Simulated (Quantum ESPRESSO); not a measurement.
A self-consistent single point of a (001) slab of SiNi2 (cut from a parent of space group no. 62; 12 atoms in the cell) with Quantum ESPRESSO.

Method of the run: vdW-DF2, PSlibrary PAW (PBE) pseudopotentials (plane waves; Quantum ESPRESSO 7.5).

```yaml
crystal:
  lattice:
    - [3.67478, 0.00000, 0.00000]
    - [0.00000, 4.89867, 0.00000]
    - [0.00000, 0.00000, 22.40340]
  atoms:
    - { symbol: Si, position: [0.25000, 0.29080, 0.45729] }
    - { symbol: Si, position: [0.75000, 0.70920, 0.38644] }
    - { symbol: Si, position: [0.75000, 0.20920, 0.61356] }
    - { symbol: Si, position: [0.25000, 0.79080, 0.54271] }
    - { symbol: Ni, position: [0.25000, 0.45788, 0.35709] }
    - { symbol: Ni, position: [0.75000, 0.54212, 0.48664] }
    - { symbol: Ni, position: [0.75000, 0.04212, 0.51336] }
    - { symbol: Ni, position: [0.25000, 0.95788, 0.64291] }
    - { symbol: Ni, position: [0.25000, 0.32885, 0.55924] }
    - { symbol: Ni, position: [0.75000, 0.67115, 0.59703] }
    - { symbol: Ni, position: [0.75000, 0.17115, 0.40297] }
    - { symbol: Ni, position: [0.25000, 0.82885, 0.44076] }
```

Reference input (self-consistent single point, DFT, PBE, plane waves, PSlibrary PAW (PBE) pseudopotentials): ecutwfc = 50 Ry; ecutrho = 300 Ry; occupations = smearing; smearing = mp; degauss = 0.0036749 Ry; potentials = {Si: Si.pbe-n-kjpaw_psl.1.0.0.UPF, Ni: Ni.pbe-n-kjpaw_psl.1.0.0.UPF}; K_POINTS = automatic 7 6 1 0 0 0; conv_thr = 1e-11 Ry; mixing_beta = 0.4. This run's input differs from it in these lines:

```diff
@@ -18,2 +18,3 @@
  degauss = 0.0036749
+ input_dft = 'vdw-df2'
 /
```

Output, abridged:

```
     Self-consistent Calculation

     iteration #  1     ecut=    50.00 Ry     beta= 0.40

---- Real-time Memory Report at c_bands before calling an iterative solver
           834 MiB given to the printing process from OS
           432 MiB allocation reported by mallinfo(arena+hblkhd)
------------------

     negative rho (up, down):  6.673E-04 0.000E+00

     -----------------------------------------------
     Non-local corr. energy    =       4.45833754 Ry
     -----------------------------------------------

     total energy              =   -1708.57681693 Ry
     estimated scf accuracy    <       2.51438230 Ry

   [... lines left out ...]
     -----------------------------------------------

     total energy              =   -1709.83849993 Ry
     estimated scf accuracy    <          3.2E-11 Ry

     iteration # 22     ecut=    50.00 Ry     beta= 0.40

---- Real-time Memory Report at c_bands before calling an iterative solver
          1205 MiB given to the printing process from OS
           515 MiB allocation reported by mallinfo(arena+hblkhd)
------------------

     negative rho (up, down):  7.948E-04 0.000E+00

     -----------------------------------------------
     Non-local corr. energy    =       4.37124846 Ry
     -----------------------------------------------
     End of self-consistent calculation

     the Fermi energy is     1.2471 ev

!    total energy              =   -1709.83849992 Ry
     estimated scf accuracy    <          4.7E-12 Ry
     smearing contrib. (-TS)   =      -0.00010349 Ry
     internal energy E=F+TS    =   -1709.83839643 Ry

      -> PAW hartree energy AE =     701.42270332 Ry
      -> PAW hartree energy PS =    -698.55325683 Ry
      -> PAW xc energy AE      =   -1226.88277971 Ry
      -> PAW xc energy PS      =     370.69814844 Ry
      -> total E_H with PAW    =    3112.93202838 Ry
      -> total E_XC with PAW   =   -1221.99039222 Ry

     convergence has been achieved in  22 iterations

     negative rho (up, down):  7.948E-04 0.000E+00

     -----------------------------------------------
     Non-local corr. energy    =       4.37124846 Ry
   [... lines left out ...]
     Total force =     0.097416     Total SCF correction =     0.000003
   [... lines left out ...]
     Non-local corr. energy    =       4.37124846 Ry
     -----------------------------------------------

          total   stress  (Ry/bohr**3)                   (kbar)     P=       37.98
   0.00027766   0.00000000   0.00000000           40.84        0.00        0.00
   0.00000000   0.00022075   0.00000000            0.00       32.47        0.00
   0.00000000   0.00000000   0.00027611            0.00        0.00       40.62

   JOB DONE.
```

The run converged in 22 iterations. Against the reference run the largest force goes from 0.985 to 1.311 eV/Å. The full log also holds: “c_bands:  2 eigenvalues not converged”. The full log also holds: “c_bands:  1 eigenvalues not converged”.

The starting cell comes from a database of computed structures (which also holds hypothetical and non-ambient phases and stackings), without a prior relaxation at this level. The slab is cut from that crystal, and its faces are unrelaxed. Its lattice was rescaled in the plane by a random factor within 2.5 % of one. Spin polarisation is off. Forces in this geometry exceed 1 eV/Å.

Cost on one core of a shared machine: roughly 10 min.
